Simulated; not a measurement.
Starting structure for C on the 1x1 (111) surface of fcc Ag, one in a 2x2 cell, started at the site 'bridge Ag-Ag (span 2.9 Å)'.

```yaml
crystal:
  lattice:
    - [5.86677, 0.00000, 0.00000]
    - [-2.93338, 5.08077, 0.00000]
    - [0.00000, 0.00000, 26.50000]
  atoms:
    - { symbol: Ag, position: [0.16667, 0.33333, 0.36572] }
    - { symbol: Ag, position: [0.16667, 0.83333, 0.36572] }
    - { symbol: Ag, position: [0.66667, 0.33333, 0.36572] }
    - { symbol: Ag, position: [0.66667, 0.83333, 0.36572] }
    - { symbol: Ag, position: [0.33333, 0.16667, 0.45551] }
    - { symbol: Ag, position: [0.33333, 0.66667, 0.45551] }
    - { symbol: Ag, position: [0.83333, 0.16667, 0.45551] }
    - { symbol: Ag, position: [0.83333, 0.66667, 0.45551] }
    - { symbol: Ag, position: [0.00000, 0.00000, 0.54449] }
    - { symbol: Ag, position: [0.00000, 0.50000, 0.54449] }
    - { symbol: Ag, position: [0.50000, 0.00000, 0.54449] }
    - { symbol: Ag, position: [0.50000, 0.50000, 0.54449] }
    - { symbol: Ag, position: [0.16667, 0.33333, 0.63428] }
    - { symbol: Ag, position: [0.16667, 0.83333, 0.63428] }
    - { symbol: Ag, position: [0.66667, 0.33333, 0.63428] }
    - { symbol: Ag, position: [0.66667, 0.83333, 0.63428] }
    - { symbol: C, position: [0.16667, 0.08333, 0.69994] }
```

Method: PBE (plane waves to 420 eV, PAW).

Set-up: 17 atoms, 7.1 Å thick at the start under the adsorbate (thin: gaps and levels are the slab's own); mesh 6x6x1; 0.1 eV smearing; dipole correction on; 8 atoms held, the rest relaxed; held to the start's symmetry, so lower structures may exist; spin-polarised, no spin-orbit, no U, no dispersion correction. Held atoms (counted from 1): 1, 2, 3, 4, 5, 6, 7, 8.

Which atoms move most when this structure relaxes, how far, and what energy is gained?

the energy falls by 1.04 eV. The run ends with a moment of 0.0 μB a cell. At the end it is bonded to 3 Ag. In PBE it is, or lies within 0.03 eV of, the lowest of the starts that converged. Moves over a fifth of the largest (Å, atoms counted from 1):

```json
[
 {"atom": "C17", "Δx": "0.73", "Δy": "0.42", "Δz": "-0.66"}
]
```

Path of the relaxation:

```tsv
step	E − E_final (eV)	largest force component (eV/Å)
1	1.037	1.757
2	0.676	1.684
3	0.480	0.737
4	0.324	0.438
5	0.184	0.416
6	0.109	0.495
7	0.008	0.111
8	0.000	0.015
```
